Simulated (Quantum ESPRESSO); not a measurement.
Several settings converged on CsO2 (I4mm, 3 atoms in the cell)

```
CsO2
1.0
    2.18931    -2.18931     3.63781
    2.18931     2.18931     3.63781
   -2.18931    -2.18931     3.63781
Cs O
1 2
Direct
  0.00000   0.00687   0.00687
  0.00000   0.59234   0.59234
  0.00000   0.40766   0.40766
```

Base method: PBEsol, GBRV 1.5 ultrasoft (PBESOL) pseudopotentials (plane waves; Quantum ESPRESSO 7.5).

Base settings: ecutwfc = 40 Ry; ecutrho = 200 Ry; occupations = smearing; smearing = fermi-dirac; degauss = 0.0073499 Ry; potentials = {Cs: cs_pbesol_v1.uspp.F.UPF, O: o_pbesol_v1.2.uspp.F.UPF}; K_POINTS = automatic 5 5 5 0 0 0; conv_thr = 1e-10 Ry; mixing_beta = 0.7.

The count of work is k-points × plane waves × bands × iterations; it is no time. Core times come from one kind of shared machine, to one figure; runs under 30 s give none.

**The k-point mesh at a smearing width of 0.05 eV**

In this ladder: degauss = 0.0036749 Ry.

Only quantities that move along the ladder and can be compared are tabulated.

```csv
K_POINTS,free energy less the last step's (meV/atom),count of work / last,core time / last (rough)
automatic 4 4 4 0 0 0,-0.70,0.053,–
automatic 5 5 5 0 0 0,0.15,0.074,–
automatic 6 6 6 0 0 0,-0.05,0.12,0.3
automatic 8 8 8 0 0 0,0.00,0.24,0.4
automatic 12 12 12 0 0 0,0.00,0.67,0.8
automatic 14 14 14 0 0 0,0.00,1.0,1
```

Coarsest K_POINTS that holds the free energy within 0.5 meV/atom of the last step, with all finer ones: automatic 5 5 5 0 0 0, at 0.074 of the last step's count of work; the step before is off by 0.70 meV/atom.

**The width of Methfessel-Paxton smearing**

In this ladder: smearing = methfessel-paxton; K_POINTS = automatic 8 8 8 0 0 0.

Narrow widths need finer meshes than wide ones, so the last steps can hold mesh noise.

Only quantities that move along the ladder and can be compared are tabulated; pressure and forces are left out, as mesh noise rules them at narrow widths.

```tsv
degauss	free energy less the last step's (meV/atom)
0.073499 Ry	-87.08
0.036749 Ry	-29.96
0.02205 Ry	-11.80
0.0073499 Ry	0.00
```

Widest degauss that holds the free energy within 5 meV/atom: not settled: the last two steps still differ by 12 meV/atom, over half the tolerance, so the ladder does not show it.

**The SCF threshold**

The mesh stays at the base's, so the ladder's end is converged at best in this setting alone.

Only quantities that move along the ladder and can be compared are tabulated.

```tsv
conv_thr	free energy less the last step's (meV/atom)	pressure (GPa)	largest difference of a force vector from the last step's (eV/Å)	count of work / last
0.0073 Ry	6.49	6.47	0.850	0.25
7.3e-05 Ry	0.01	-1.15	0.009	0.50
7.3e-07 Ry	0.00	-1.04	0.001	0.67
7.3e-09 Ry	0.00	-1.06	0.000	0.75
1e-10 Ry	0.00	-1.06	0.000	0.83
7.3e-12 Ry	0.00	-1.06	0.000	0.92
7.3e-14 Ry	0.00	-1.06	0.000	1.0
```

Coarsest conv_thr that holds the free energy within 2 meV/atom of the last step, with all finer ones: 7.3e-05 Ry; the step before is off by 6.5 meV/atom.

Coarsest conv_thr that holds the forces within 0.02 eV/Å of the last step, with all finer ones: 7.3e-05 Ry; the step before is off by 0.85 eV/Å.

Coarsest conv_thr that holds the pressure within 0.5 GPa of the last step, with all finer ones: 7.3e-05 Ry; the step before is off by 7.5 GPa.

On the base run: no magnetic moments were set, so the runs describe non-magnetic CsO2. The real superoxide has an unpaired electron on each O2 unit, and without spin polarization its partly filled π* level (three electrons in a degenerate pair of orbitals) makes the crystal a metal, so the mesh and smearing ladders hold for that state alone. The starting cell comes from a database of computed structures (which also holds hypothetical and non-ambient phases and stackings), without a prior relaxation at this level. Its lattice was rescaled by up to half a per cent. One atom was moved a little off its site on purpose, which lowers the symmetry from I4/mmm to I4mm.

Left out of this page: 2 runs of the series outside the window shown, repeating another row's setting, or not comparable.
